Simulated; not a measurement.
## H on the 1x1 (10-10) surface of wurtzite ZnO (cut with top plane O + Zn), one in a 2x1 cell, started at the site 'top O'

Method: r2SCAN, at the PBE geometry and the start's symmetry (plane waves to 500 eV, PAW).

Set-up: 33 atoms, 9.4 Å thick at the start under the adsorbate (thin: gaps and levels are the slab's own); mesh 3x4x1; 0.01 eV smearing; dipole correction on; single point; on the structure that PBE left under its start's symmetry; spin-polarised, no spin-orbit, no U, no dispersion correction. The starting moment vanished: the cell has an odd number of electrons, and the one left over partly fills a band, so the covered slab is a metal here. The coarse mesh samples that band poorly, so the small adsorption energy, even its sign, is uncertain. The program's check for a lower electronic state was not made. At the end it is bonded to O. In PBE it is, or lies within 0.03 eV of, the lowest of the starts that converged; the order may differ at this level.

```json
{
 "adsorption energy against ½ H2(g) at the same level": "0.21 eV",
 "change_of_the_step_from_the_bottom_to_the_top_vacuum_level_against_the_clean_slab": "-1.60 eV",
 "height of the binding atom over the mean of the host atoms within 0.3 Å of the top one": "0.908 Å",
 "magnetic_moment_of_the_cell": "0.00 μB",
 "nearest_host_atoms_of_the_binding_atom": "O at 0.98 Å, Zn at 2.56 Å, Zn at 2.63 Å",
 "cost": "very roughly 12 core-minutes"
}
```

A negative adsorption energy means that the adsorbate is more stable on the surface than in its reference.
